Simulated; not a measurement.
CsCl-type SrTe (model structure), treated with PBE0 (plane waves, PAW).

Run with plane-wave cutoff 500 eV, 6×6×6 k mesh, Fermi–Dirac smearing 0.05 eV, scalar-relativistic PAW data made under PBE.

Cell (relaxed with r²SCAN):

```cif
data_SrTe
_chemical_formula_sum 'Sr1 Te1'
_space_group_name_H-M_alt 'Pm-3m'
_space_group_IT_number 221
_space_group_name_Hall '-P 4 2 3'
_cell_length_a 4.07861
_cell_length_b 4.07861
_cell_length_c 4.07861
_cell_angle_alpha 90.000
_cell_angle_beta 90.000
_cell_angle_gamma 90.000
loop_
_atom_site_label
_atom_site_type_symbol
_atom_site_symmetry_multiplicity
_atom_site_Wyckoff_symbol
_atom_site_fract_x
_atom_site_fract_y
_atom_site_fract_z
_atom_site_occupancy
Sr1 Sr 1 a 0.00000 0.00000 0.00000 1
Te1 Te 1 b 0.50000 0.50000 0.50000 1
```

Task: What does this level give for the band gap?

Result: 
- band gap: 1.72 eV (on the SCF k mesh)

Note: exact exchange on metals is sensitive to the k mesh and can open a false gap; the relaxation could raise the start's symmetry but not lower it, so the cell can be a saddle point; cell and atoms aren't relaxed at this level (pressure -0.3 GPa).

Spin–orbit coupling is not included; with these elements it can move the gap by several tenths of an eV or more.

Computed values are for the static lattice.

Cost on a shared machine: very roughly 2.6 core-minutes.

A model structure was made by putting elements into a prototype or built by hand; it is no filed structure, need not be a known phase, and can be a saddle point held by its symmetry.
